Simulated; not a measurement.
Te_C in diamond

All values below come from PBE, PAW (plane waves to 420 eV). Cell: 64 sites, 2×2×2; final energies on a 2×2×2 shifted mesh. Site at the start: the C site. Finite-size correction: monopole term and site-potential alignment. Dielectric constants: PBE linear response of the host. Host gap at this level: 4.13 eV. These values are not converged in cell size to better than tenths of an eV. Levels are measured in PBE's own, too narrow, gap. Spin–orbit coupling is left out, which matters for these heavy elements. Each state is the lowest found from its start.

Formation energies E_f are given with the Fermi level at the valence-band maximum. Chemical conditions: host crystal and elements as references (Δμ(C) = 0.14 eV, Δμ(Te) = 0.00 eV; Te taken from its element, since no compound that bounds it was computed at this level; only phases computed here count, gases as isolated molecules at 0 K). Reference phases: C: graphite, Te: trigonal Te.

| charge | moment (μB) | point group | largest move off a lattice site (Å) | image correction with alignment (eV) | E_f, host crystal and elements as references (eV) |
|---|---|---|---|---|---|
| +2† | not spin-polarised | – | 0.33 | 3.51 | – |
| +1† | quenched | – | 0.43 | 1.35 | – |
| 0 | not spin-polarised | C3v | 0.44 | 0.00 | 20.24 |
| −1* | 1.0 | – | 0.61 | – | – |

* At this level the carrier isn't localised at the defect: at charge −1 electrons occupy the conduction band. Such a state is shallow or no state of the defect, and this cell gives it no level.

† Not settled in this cell, so no level is given: charge +2: a large or scattered potential alignment; charge +1: a level filled in part, a large or scattered potential alignment.

Point groups are those of the whole cell at tolerances of 0.03 and 0.1 Å ("near" where only the looser one holds); none is given for unsettled states.

Starting moments that weren't kept: charge +1 began with 1 μB and ended with 0.0.

Flagged in the runs: a doubtful potential alignment.

All states together cost about 30 core-minutes (a rough figure).
